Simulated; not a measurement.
Consider this model of amorphous titania (Ti16O32). The frame is taken from the quench, at a set temperature of 300 K (the stretch ran at a mean of 440 K), run with the CHGNet potential and a short-range wall. O atoms were pushed apart under 1.9 Å during the dynamics, to hinder bonds among them. The volume is set by the preparation, not predicted. It is a model cell: composition and starting density were chosen by hand, and all elements were melted together. The stretch lasted under a few ps.

```
CELL_PARAMETERS angstrom
      8.21457     0.00000     0.00000
      0.00000     8.21457     0.00000
      0.00000     0.00000     8.21457
ATOMIC_POSITIONS crystal
  Ti 0.45458 0.93560 0.65938
  Ti 0.16590 0.01779 0.99908
  Ti 0.26851 0.64197 0.84445
  Ti 0.05576 0.56222 0.51990
  Ti 0.32705 0.80158 0.25109
  Ti 0.98073 0.20552 0.35400
  Ti 0.24204 0.22718 0.71327
  Ti 0.54712 0.29090 0.89947
  Ti 0.63445 0.49536 0.26403
  Ti 0.22586 0.36195 0.12302
  Ti 0.85790 0.47461 0.89148
  Ti 0.57128 0.12949 0.21005
  Ti 0.71159 0.69712 0.62787
  Ti 0.86169 0.06209 0.77564
  Ti 0.86603 0.83546 0.20416
  Ti 0.11345 0.90104 0.51739
  O  0.07888 0.18915 0.14317
  O  0.69172 0.41557 0.03098
  O  0.36542 0.02152 0.17153
  O  0.93407 0.07201 0.55427
  O  0.20617 0.44533 0.66529
  O  0.05861 0.16618 0.83041
  O  0.45395 0.72562 0.73689
  O  0.37482 0.89759 0.45690
  O  0.39282 0.48903 0.93370
  O  0.47614 0.65343 0.19064
  O  0.06597 0.48653 0.99631
  O  0.09361 0.39552 0.34618
  O  0.60270 0.55592 0.47709
  O  0.21283 0.77697 0.03830
  O  0.42887 0.33102 0.23050
  O  0.11185 0.74434 0.68093
  O  0.81349 0.61938 0.20599
  O  0.20898 0.13847 0.50427
  O  0.31064 0.21599 0.96315
  O  0.76799 0.67169 0.85565
  O  0.61820 0.09929 0.99456
  O  0.76005 0.27326 0.30058
  O  0.69047 0.93838 0.67600
  O  0.04143 0.94969 0.28465
  O  0.47877 0.19481 0.70290
  O  0.69986 0.95849 0.28351
  O  0.16096 0.70864 0.37694
  O  0.76600 0.26221 0.79189
  O  0.87644 0.48783 0.63094
  O  0.26323 0.97374 0.77424
  O  0.88707 0.75905 0.49657
  O  0.92995 0.93896 0.97151
```

Method: PBE, scalar-relativistic without spin-orbit coupling (plane waves to 420 eV, PAW). Sampling: the zone centre alone; Fermi-Dirac width 0.02 eV; no spin polarisation.

What static pressure (without the ions' kinetic part) does the frame have on this sampling and cutoff?

0.91 GPa

What forces act on the atoms?


```json
[
 {"atom": "Ti1", "Fx": "0.38", "Fy": "1.73", "Fz": "0.51"},
 {"atom": "Ti2", "Fx": "-0.08", "Fy": "-0.55", "Fz": "0.02"},
 {"atom": "Ti3", "Fx": "-0.08", "Fy": "-0.25", "Fz": "0.52"},
 {"atom": "Ti4", "Fx": "-0.71", "Fy": "-0.85", "Fz": "1.22"},
 {"atom": "Ti5", "Fx": "1.27", "Fy": "-0.89", "Fz": "-1.97"},
 {"atom": "Ti6", "Fx": "-0.70", "Fy": "-1.07", "Fz": "0.45"},
 {"atom": "Ti7", "Fx": "0.47", "Fy": "0.24", "Fz": "-1.86"},
 {"atom": "Ti8", "Fx": "-0.57", "Fy": "-0.48", "Fz": "-0.29"},
 {"atom": "Ti9", "Fx": "-0.91", "Fy": "0.39", "Fz": "0.67"},
 {"atom": "Ti10", "Fx": "-0.46", "Fy": "0.91", "Fz": "-0.38"},
 {"atom": "Ti11", "Fx": "0.97", "Fy": "-0.02", "Fz": "-0.58"},
 {"atom": "Ti12", "Fx": "-0.09", "Fy": "-1.03", "Fz": "-0.42"},
 {"atom": "Ti13", "Fx": "1.40", "Fy": "-1.76", "Fz": "0.06"},
 {"atom": "Ti14", "Fx": "-0.94", "Fy": "0.85", "Fz": "0.29"},
 {"atom": "Ti15", "Fx": "-0.78", "Fy": "0.39", "Fz": "-0.49"},
 {"atom": "Ti16", "Fx": "-0.39", "Fy": "1.49", "Fz": "0.13"},
 {"atom": "O17", "Fx": "0.05", "Fy": "0.38", "Fz": "-0.28"},
 {"atom": "O18", "Fx": "-0.33", "Fy": "0.03", "Fz": "-0.28"},
 {"atom": "O19", "Fx": "-0.32", "Fy": "-1.28", "Fz": "0.31"},
 {"atom": "O20", "Fx": "0.21", "Fy": "-0.32", "Fz": "-0.06"},
 {"atom": "O21", "Fx": "-0.05", "Fy": "1.08", "Fz": "-0.01"},
 {"atom": "O22", "Fx": "-0.35", "Fy": "0.26", "Fz": "0.12"},
 {"atom": "O23", "Fx": "0.47", "Fy": "-0.08", "Fz": "-0.29"},
 {"atom": "O24", "Fx": "0.46", "Fy": "-0.14", "Fz": "1.15"},
 {"atom": "O25", "Fx": "-0.13", "Fy": "-0.40", "Fz": "0.03"},
 {"atom": "O26", "Fx": "-0.33", "Fy": "0.67", "Fz": "0.85"},
 {"atom": "O27", "Fx": "0.14", "Fy": "0.11", "Fz": "-0.72"},
 {"atom": "O28", "Fx": "-0.13", "Fy": "0.84", "Fz": "0.28"},
 {"atom": "O29", "Fx": "0.72", "Fy": "0.83", "Fz": "0.17"},
 {"atom": "O30", "Fx": "0.22", "Fy": "0.60", "Fz": "-0.90"},
 {"atom": "O31", "Fx": "1.60", "Fy": "-0.04", "Fz": "0.27"},
 {"atom": "O32", "Fx": "0.21", "Fy": "-0.95", "Fz": "-0.01"},
 {"atom": "O33", "Fx": "0.65", "Fy": "1.08", "Fz": "0.41"},
 {"atom": "O34", "Fx": "-0.72", "Fy": "0.28", "Fz": "0.73"},
 {"atom": "O35", "Fx": "0.06", "Fy": "-0.04", "Fz": "-0.88"},
 {"atom": "O36", "Fx": "0.05", "Fy": "-0.53", "Fz": "-1.00"},
 {"atom": "O37", "Fx": "-0.50", "Fy": "0.21", "Fz": "1.47"},
 {"atom": "O38", "Fx": "0.12", "Fy": "-0.04", "Fz": "0.38"},
 {"atom": "O39", "Fx": "-1.70", "Fy": "-1.41", "Fz": "-0.13"},
 {"atom": "O40", "Fx": "-0.09", "Fy": "0.66", "Fz": "0.53"},
 {"atom": "O41", "Fx": "-0.63", "Fy": "-0.18", "Fz": "-0.43"},
 {"atom": "O42", "Fx": "0.07", "Fy": "-0.72", "Fz": "-0.48"},
 {"atom": "O43", "Fx": "0.64", "Fy": "-0.68", "Fz": "-0.40"},
 {"atom": "O44", "Fx": "-0.01", "Fy": "0.53", "Fz": "-0.07"},
 {"atom": "O45", "Fx": "0.17", "Fy": "0.51", "Fz": "0.77"},
 {"atom": "O46", "Fx": "0.55", "Fy": "-0.23", "Fz": "0.45"},
 {"atom": "O47", "Fx": "-0.08", "Fy": "0.08", "Fz": "-0.76"},
 {"atom": "O48", "Fx": "0.22", "Fy": "-0.20", "Fz": "0.90"}
]
```
(forces in eV/Å)
